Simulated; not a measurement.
A computed series for SnO2: alloy series

Start from SnO2 in the rutile structure (space group P4_2/mnm, No. 136; a = 4.760 Å, c = 3.201 Å).

The other end (x = 1) is PbO₂ in the rutile structure (space group P4_2/mnm, No. 136): 14.10 Å³/atom, gap zero.

Pb replaces a fraction x of Sn; each row is one arrangement (x, atoms in the cell, starting space group or random), fully relaxed.

The values are results of r2SCAN/PAW, no spin-orbit coupling, not measurements.

```
case                           band gap  shortest interatomic distance
-----------------------------  --------  -----------------------------
base                            1.77 eV                     3.891 bohr
x(Pb) = 0.25, 12 atoms, Immm    0.88 eV                            [?]
x(Pb) = 0.5, 12 atoms, I4_1md       [?]                     3.895 bohr
x(Pb) = 0.5, 12 atoms, P2_1/c       [?]                     3.879 bohr
x(Pb) = 0.5, 6 atoms, Cmmm      0.24 eV                     3.881 bohr
x(Pb) = 0.75, 12 atoms, C2/m       zero                            [?]
x(Pb) = 0.75, 12 atoms, Pmmm       zero                     3.929 bohr
x(Pb) = 0.75, 12 atoms, Immm       zero                     3.924 bohr
```

Task: What belongs in the blanks?

Result: 
- x(Pb) = 0.25, 12 atoms, Immm, shortest interatomic distance: 3.885 bohr
- x(Pb) = 0.5, 12 atoms, I4_1md, band gap: 0.20 eV
- x(Pb) = 0.5, 12 atoms, P2_1/c, band gap: 0.21 eV
- x(Pb) = 0.75, 12 atoms, C2/m, shortest interatomic distance: 3.921 bohr

These are small ordered cells, not random alloys; other orderings at the same x differ. Spin-orbit coupling, missing from the scalar runs, can matter with Pb. Stability against distortions was not tested. The final runs are not spin-polarised. Gaps under 0.05 eV, about the width of the smearing, are given as zero. A zero or small gap of PbO2, SnPbO4 and SnPb3O8 can be the functional's error rather than a property of the material.
